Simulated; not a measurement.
**Carrier properties of GaAs under load (space group P6_3mc)**

```
CELL_PARAMETERS angstrom
      3.90719     0.00000     0.00000
     -1.95360     3.38373     0.00000
      0.00000     0.00000     6.44827
ATOMIC_POSITIONS crystal
  Ga 0.33333 0.66667 0.00077
  Ga 0.66667 0.33333 0.50077
  As 0.33333 0.66667 0.37423
  As 0.66667 0.33333 0.87423
```

Computed with r2SCAN with spin-orbit coupling, rigid bands (plane waves, PAW). Condition of this run: hydrostatic pressure of 4.8 GPa (compression positive) (the target of the relaxation). Geometry: cell and atoms relaxed with PBEsol, then loaded as said.

```yaml
band_gap: 1.15 eV
electron conductivity mass (300 K, dilute): 0.120 (x), 0.120 (y), 0.79 (z) mₑ
hole conductivity mass (300 K, dilute): 0.30 (x), 0.30 (y), 0.84 (z) mₑ
effective density of states N_c (300 K): 3.2e18 cm⁻³
effective density of states N_v (300 K): 5.0e18 cm⁻³
density_of_states_mass_electrons: 0.25 mₑ
density_of_states_mass_holes: 0.34 mₑ
Seebeck coefficient (mean over x, y, z), n-type 1e19 cm⁻³, 300 K: -230 μV/K (in-plane: -172 μV/K)
Seebeck coefficient (mean over x, y, z), p-type 1e19 cm⁻³, 300 K: 195 μV/K
```

Rigid bands; masses and Seebeck coefficients take one relaxation time τ for all states and one kind of carrier; polarons and phonon drag are left out. Geometry: cell and atoms relaxed with PBEsol.

GaAs under load (space group P6_3mc) is not the form stable at room temperature and pressure; it is a metastable, high-pressure, high- or low-temperature or hypothetical form.
